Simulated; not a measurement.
## How the bulk modulus B0 of HfSiO4 (I4₁/amd, No. 141; start COD 9000852) moves with the method

No measured value is used here.

```json
[
 {"level (code)": "LDA", "value (GPa)": "244", "cell (Å³/atom)": "10.50"},
 {"level (code)": "PBE", "value (GPa)": "210", "cell (Å³/atom)": "11.07"},
 {"level (code)": "PBEsol", "value (GPa)": "___", "cell (Å³/atom)": "10.77"},
 {"level (code)": "r²SCAN", "value (GPa)": "235", "cell (Å³/atom)": "10.78"}
]
```

Question: Some entries are withheld; supply them.

Answer: 
- PBEsol, value (GPa): 227

Density-functional levels without +SOC have no spin–orbit coupling. LDA, PBE, PBEsol, r²SCAN: the bulk modulus is −V dP/dV from two relaxed cells at ±2 % in volume. LDA, PBE, PBEsol, r²SCAN: the relaxation could not lower the start's symmetry, so the cell can be a saddle point above a distorted one. Each level is taken at its own relaxed cell. Cutoffs differ between the levels. The program's density-functional and Hartree–Fock values are scalar-relativistic unless marked +SOC, with PAW data made under PBE.
